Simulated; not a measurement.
Subject: the formation energy of V_Zr in Zr (hcp, P6₃/mmc). Reaction: 35 Zr (hcp) → cell A.

Cell A: a supercell of 36 sites of Zr (hcp, P6₃/mmc) with one empty Zr site amid 12 Zr; spin state with PBE: run without spin, k-point mesh 5×5×4.
```xyz
35
Lattice="9.6927 0.0000 0.0000 -4.8464 8.3942 0.0000 0.0000 0.0000 10.3568" Properties=species:S:1:pos:R:3 pbc="T T T"
Zr     0.0000     1.8567     2.5724
Zr     0.0000     0.0000     5.1784
Zr     0.0000     1.8567     7.7844
Zr    -1.6434     2.7708     0.0000
Zr    -1.6190     4.6614     2.5737
Zr    -1.5934     2.7964     5.1784
Zr    -1.6190     4.6614     7.7831
Zr    -3.2685     5.5855     0.0000
Zr    -3.2384     7.4658     2.5724
Zr    -3.2213     5.6161     5.1784
Zr    -3.2384     7.4658     7.7844
Zr     3.2213     0.0379     0.0000
Zr     3.2186     1.8583     2.6031
Zr     3.2184    -0.0183     5.1784
Zr     3.2186     1.8583     7.7536
Zr     1.6434     2.7708     0.0000
Zr     1.6190     4.6614     2.5737
Zr     1.5934     2.7964     5.1784
Zr     1.6190     4.6614     7.7831
Zr     0.0000     5.5961     0.0000
Zr     0.0000     7.4655     2.5737
Zr     0.0000     5.5961     5.1784
Zr     0.0000     7.4655     7.7831
Zr     6.4714     0.0379     0.0000
Zr     6.4741     1.8583     2.6031
Zr     6.4743    -0.0183     5.1784
Zr     6.4741     1.8583     7.7536
Zr     4.8464     2.7981     0.0000
Zr     4.8464     4.6776     2.6031
Zr     4.8464     2.7981     5.1784
Zr     4.8464     4.6776     7.7536
Zr     3.2685     5.5855     0.0000
Zr     3.2384     7.4658     2.5724
Zr     3.2213     5.6161     5.1784
Zr     3.2384     7.4658     7.7844
```

Reference: Zr (hcp, P6₃/mmc), 36 atoms in the cell, the relaxed perfect crystal repeated, atoms not moved again, k-point mesh 5×5×4 on the run's own vectors.

All numbers come from an electronic-structure code, plane waves with PAW, its PAW set soft_1, cutoff 420 eV, 500 eV for r2SCAN. The structures are at rest with PBE, within the held lattices; other levels are single points on them. Neutral cells; Fermi-Dirac smearing of at most 0.10 eV in the solids, energies taken to zero width. The lattices are those relaxed with PBE, so at other levels the solids can be strained, which adds to the spread. Larger cells are relaxed from a start prepared with the learned potential CHGNet, on a coarser mesh till forces fall under 0.03 eV/Å, which some starts already meet. A dispersion term (D3(BJ), or D4 for r2SCAN) was computed beside these levels and is taken off wherever the name lacks it. Space groups of crystals are read within 0.01 Å. No zero-point or thermal terms. Cells are local rest points, mostly with their start's symmetry. Values are for these cell sizes. Mesh and cell size may move defect energies by 0.1 eV or more. Cell A has symmetry P-6m2 within 0.02 Å and got no random move, so less symmetric positions, which may lie lower, weren't tried.

Task: What is the computed value (PBE)?

Result: 2.11 eV, for 35 Zr (hcp) → cell A.

Task: How does the value move with the functional?

Result: 
```
Method  value (eV)  less PBE
------  ----------  --------
r2SCAN        2.31      0.20
```

The levels shown span 0.20 eV, from PBE (2.11) to r2SCAN (2.31).
